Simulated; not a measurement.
# Unnamed-code run on FeCo (Pm-3m, 2 atoms in the cell): self-consistent single point

Level of theory: PBE (plane waves, PAW; the unnamed code).

The input file:

Unnamed-code input:
```yaml
# FeCo
crystal:
  lattice:
    - [2.85700000, 0.00000000, 0.00000000]
    - [0.00000000, 2.85700000, 0.00000000]
    - [0.00000000, 0.00000000, 2.85700000]
  atoms:
    - { symbol: Co, position: [0.00000000, 0.00000000, 0.00000000], spin: 3.0 }
    - { symbol: Fe, position: [0.50000000, 0.50000000, 0.50000000], spin: 4.0 }
basis:
  ecutwfc: 420.0 eV
kpoints:
  mp_grid: { grid: [15, 15, 15], shift: [0.5, 0.5, 0.5] }
hamiltonian:
  xc: pbe
  pseudopotentials: { kind: paw }
magnetization:
  spin_polarized: true
scf:
  occupations: { method: cold, width: 0.1 eV }
output:
  forces: true
  eigenvalues: true
  stress: true
```

Output, abridged:

```
WARN dft: RAYON_NUM_THREADS=1 ignored (pool sized by the plan → 1); use --threads N
Pseudopotentials: kind: paw
Pseudopotential: Co, paw, valence charge 17
Pseudopotential: Fe, paw, valence charge 16
Crystal: 2 atoms, lattice volume = 23.320 Å³
Basis set: ecut = 420 eV, 461 PW (Γ), exchange–correlation on 40×40×40 points (8 copies of the dense FFT grid, shifted against one another)
Bands: 24, of which v1, the nominal top of the filled ones, is band 17 counted from 1 (16 counted from 0)
Symmetry: 48 space group operations
Space group: Pm-3m (ITA 221), of the structure as read, at distance tolerance 2.9e-5 Å
Magnetic group: BNS 221.92 (UNI 1594), of the structure as read, at distance tolerance 2.9e-5 Å
k-points: 120 of 3375
Initial density: superposition of atomic densities (chi_scale 0.1, normalization cell)
Starting moments: Σ|m| = 7 μB on 2 of 2 sites
Initial wavefunctions: pseudopotential atomic-orbital guess
Eigensolver: davidson
Functional: x = pbe(κ = 0.804, μ = 0.2195149727645171), c = pbe(β = 0.06672455060314922)
SCF iter   1: F=—  HF=-9606.620284 eV  |F-HF|=—  |Δ(HF+E_count)|=         —  Δρ=1.44e-1 (↑1.44e-1 ↓5.75e-2)  dr2=2.02e0  dr2_m=1.83e0  M=4.849 μB ∫|m|=4.949 μB  β_m=0.30  ethr=3.10e-3  ⟨swp⟩=4.8  Hψ=20877  notcnv=0
Mixer restart at iter 1: flushing history
all-band conjugate gradients solve this SCF's bands
preconditioner: auto → none
SCF iter   2: F=—  HF=-9605.906666 eV  |F-HF|=—  |Δ(HF+E_count)|=   7.14e-1  Δρ=7.43e-2 (↑7.43e-2 ↓5.60e-2)  dr2=2.38e-1  dr2_m=8.48e-1  M=4.819 μB ∫|m|=4.956 μB  β_m=0.47  ethr=3.10e-3  ⟨swp⟩=2.5  Hψ=10140  notcnv=0  defer=471
SCF iter   3: F=—  HF=-9606.605215 eV  |F-HF|=—  |Δ(HF+E_count)|=   6.99e-1  Δρ=4.30e-2 (↑4.30e-2 ↓2.52e-2)  dr2=3.90e-1  dr2_m=1.31e-1  M=4.693 μB ∫|m|=4.899 μB  β_m=0.46  ethr=7.21e-4  ⟨swp⟩=2.5  Hψ=10807  notcnv=0  defer=471
SCF iter   4: F=—  HF=-9606.713956 eV  |F-HF|=—  |Δ(HF+E_count)|=   1.09e-1  Δρ=3.72e-2 (↑1.81e-2 ↓3.72e-2)  dr2=4.50e-1  dr2_m=4.82e-2  M=4.628 μB ∫|m|=4.857 μB  β_m=0.36  ethr=7.21e-4  ⟨swp⟩=2.9  Hψ=11751  notcnv=0  defer=459
SCF iter   5: F=—  HF=-9606.746980 eV  |F-HF|=—  |Δ(HF+E_count)|=   3.30e-2  Δρ=1.10e-2 (↑2.73e-3 ↓1.10e-2)  dr2=2.54e-2  dr2_m=4.98e-3  M=4.587 μB ∫|m|=4.843 μB  β_m=0.68  ethr=7.21e-4  ⟨swp⟩=2.4  Hψ=8470  notcnv=0  defer=459
SCF iter   6: F=—  HF=-9606.767953 eV  |F-HF|=—  |Δ(HF+E_count)|=   2.10e-2  Δρ=4.49e-3 (↑2.51e-3 ↓4.49e-3)  dr2=5.39e-3  dr2_m=3.87e-4  M=4.542 μB ∫|m|=4.815 μB  β_m=0.62  ethr=7.69e-5  ⟨swp⟩=2.0  Hψ=12399  notcnv=0  defer=465
SCF iter   7: F=—  HF=-9606.768435 eV  |F-HF|=—  |Δ(HF+E_count)|=   4.82e-4  Δρ=9.21e-4 (↑5.84e-4 ↓9.21e-4)  dr2=2.21e-4  dr2_m=2.74e-5  M=4.550 μB ∫|m|=4.820 μB  β_m=0.81  ethr=1.63e-5  ⟨swp⟩=2.2  Hψ=8942  notcnv=0  defer=461
SCF iter   8: F=—  HF=-9606.768467 eV  |F-HF|=—  |Δ(HF+E_count)|=   3.21e-5  Δρ=4.11e-4 (↑1.79e-4 ↓4.11e-4)  dr2=4.59e-5  dr2_m=4.38e-6  M=4.551 μB ∫|m|=4.821 μB  β_m=0.78  ethr=6.68e-7  ⟨swp⟩=2.3  Hψ=9250  notcnv=0  defer=460
SCF iter   9: F=—  HF=-9606.765382 eV  |F-HF|=—  |Δ(HF+E_count)|=         —  Δρ=2.81e-4 (↑1.22e-4 ↓2.81e-4)  dr2=5.60e-6  dr2_m=7.99e-6  M=4.556 μB ∫|m|=4.824 μB  β_m=0.78  ethr=1.39e-7  ⟨swp⟩=2.2  Hψ=7898  notcnv=0  defer=461
Mixer restart at iter 9: flushing history
iteration 9: the input's own smearing fills from here on; a Gaussian of 0.1 eV has filled iterations ahead of it
SCF iter  10: F=—  HF=-9606.765393 eV  |F-HF|=—  |Δ(HF+E_count)|=   1.04e-5  S|Δr|=    0.00e0  Δρ=4.64e-4 (↑2.65e-4 ↓4.64e-4)  dr2=9.53e-5  dr2_m=6.70e-6  M=4.555 μB ∫|m|=4.824 μB  β_m=0.78  ethr=1.70e-8  ⟨swp⟩=2.0  Hψ=9234  notcnv=0  defer=461
SCF iter  11: F=—  HF=-9606.765472 eV  |F-HF|=—  |Δ(HF+E_count)|=   7.90e-5  S|Δr|=    0.00e0  Δρ=2.21e-3 (↑5.97e-4 ↓2.21e-3)  dr2=1.64e-3  dr2_m=1.43e-4  M=4.557 μB ∫|m|=4.825 μB  β_m=0.44  ethr=1.70e-8  ⟨swp⟩=2.4  Hψ=9466  notcnv=0  defer=461  recentre
SCF iter  12: F=—  HF=-9606.765386 eV  |F-HF|=—  |Δ(HF+E_count)|=   8.55e-5  S|Δr|=    0.00e0  Δρ=2.46e-4 (↑7.92e-5 ↓2.46e-4)  dr2=1.66e-5  dr2_m=1.74e-6  M=4.556 μB ∫|m|=4.824 μB  β_m=0.33  ethr=1.70e-8  ⟨swp⟩=2.2  Hψ=9371  notcnv=0  defer=461
SCF iter  13: F=—  HF=-9606.765385 eV  |F-HF|=—  |Δ(HF+E_count)|=   1.25e-6  S|Δr|=    0.00e0  Δρ=3.56e-5 (↑8.93e-6 ↓3.56e-5)  dr2=1.95e-7  dr2_m=9.54e-8  M=4.557 μB ∫|m|=4.824 μB  β_m=0.68  ethr=1.70e-8  ⟨swp⟩=2.0  Hψ=7028  notcnv=0  defer=461
SCF iter  14: F=—  HF=-9606.765385 eV  |F-HF|=—  |Δ(HF+E_count)|=   2.53e-8  S|Δr|=    0.00e0  Δρ=3.56e-5 (↑6.57e-6 ↓3.56e-5)  dr2=3.20e-7  dr2_m=5.17e-8  M=4.557 μB ∫|m|=4.824 μB  β_m=0.68  ethr=3.03e-10  ⟨swp⟩=7.5  Hψ=19699  notcnv=0
SCF iter  15: F=-9606.765385 eV  HF=-9606.765385 eV  |F-HF|=3.21e-9  |Δ(HF+E_count)|=   1.51e-8  S|Δr|=    0.00e0  Δρ=3.83e-6 (↑4.37e-7 ↓3.83e-6)  dr2=3.55e-9  dr2_m=6.81e-10  M=4.557 μB ∫|m|=4.824 μB  ethr=3.03e-10  ⟨swp⟩=2.1  Hψ=15984  notcnv=0
SCF 1 converged in 15 iterations: F = -9606.765385 eV  dr2 = 3.55e-9
Stability not checked (fill_not_monotonic)
SCF converged after 15 iterations
Magnetization: 4.5565 μB (18.7783 up, 14.2217 down)
Absolute magnetization: 4.8249 μB (∫|ρ↑−ρ↓|, with the PAW one-centre terms)
Spin contamination: 0.0822 ħ² per cell (⟨S²⟩ above its minimum at these occupations)
Per-site moments (μB) at R_I (Å): [(1.8367412976006303, 1.0206217636775083), (2.825758523877692, 1.0206217636775083)]
Free energy (F): -9606.765385 eV
Harris-Foulkes:  -9606.765385 eV  (|F-HF|=3.21e-9)
Internal energy: -9606.763750 eV  (E = F + TS)
E sigma→0 (E₀):  -9606.764840 eV
Entropy (-TS):   -0.001635 eV (-0.817 meV/atom)
Fermi energy:    18.097360 eV
--- Per-component energies (eV) ---
  E_band       = -489.726321
  E_kinetic    = 799.877752
  E_local      = -5033.506636  (includes V_loc(G=0)·N_el)
  E_nonlocal   = 674.757899
  E_hartree    = 2106.456874
  E_xc         = -275.797720
  E_vxc        = -355.489879  (∫ρ·V_xc dr)
  E_paw        = -2882.323531  (= ΣΔE_a)
  E_vpaw       = -788.279778  (= ΣTr[D̂ρ^β])
  E_aug_tail   = 0.000762  (compensation charges beyond the density's cutoff)
  E_ewald      = -4996.229151
  E_smearing   = -0.001635  (= −TS)
  E_closure    = 0.000000  (closes the sum)
  Σ components = -9606.765385   (vs F -9606.765385, Δ=0.00e0)
--- Forces (eV/Å), atoms counted from 1 ---
  atom   1  Co    -0.00000000    -0.00000000    -0.00000000
  atom   2  Fe    -0.00000000     0.00000000    -0.00000000
  max |Σ_I F_I| component: 1.59e-29 eV/Å
--- Stress (GPa, compression-positive) ---
       -2.438918       0.000000       0.000000
        0.000000      -2.438918       0.000000
        0.000000       0.000000      -2.438918
  P = ⅓ Tr σ = -2.4389 GPa (-24.389 kbar)
  The stress holds the Pulay correction. Without it, at fixed plane waves, as pw.x and ABINIT print it: P = -2.5813 GPa
--- Band table (eV; the first three rows and the last of 240) ---
  k-point 0 ↑: bands = ["-78.3848", "-70.9227", "-41.6234", "-41.6234", "-41.6232", "-36.9251", "-36.9247", "-36.9247", "9.0763", "12.7181", "12.7181", "14.9579", "14.9579", "15.0085", "16.0335", "16.0335", "17.0526", "17.1301", "17.1301", [...]
  k-point 1 ↑: bands = ["-78.3845", "-70.9224", "-41.6263", "-41.6230", "-41.6229", "-36.9300", "-36.9248", "-36.9246", "9.2547", "12.7886", "12.7897", "14.9333", "14.9554", "15.0776", "15.9647", "16.0626", "16.8841", "16.9976", "17.1218", [...]
  k-point 2 ↑: bands = ["-78.3841", "-70.9217", "-41.6316", "-41.6222", "-41.6221", "-36.9393", "-36.9245", "-36.9244", "9.6046", "12.9188", "12.9268", "14.9229", "14.9539", "15.1797", "15.8303", "16.1186", "16.6363", "16.7630", "17.0474", [...]
  k-point 119 ↓: bands = ["-76.1195", "-67.5987", "-39.4523", "-39.4523", "-39.4523", "-33.7455", "-33.7455", "-33.7455", "15.4462", "15.4462", "15.4462", "15.8369", "15.8369", "15.8369", "18.7256", "18.7256", "19.6001", "19.6001", "26.3212", [...]
```

The run converged in 15 iterations.

The starting cell comes from a database of published, mostly measured structures (it also holds non-ambient and calculated ones), without a prior relaxation at this level. The magnetic order is the one reached from the typed start; others were not searched systematically. The unnamed code's pressure includes its estimate of the finite-basis (Pulay) stress.
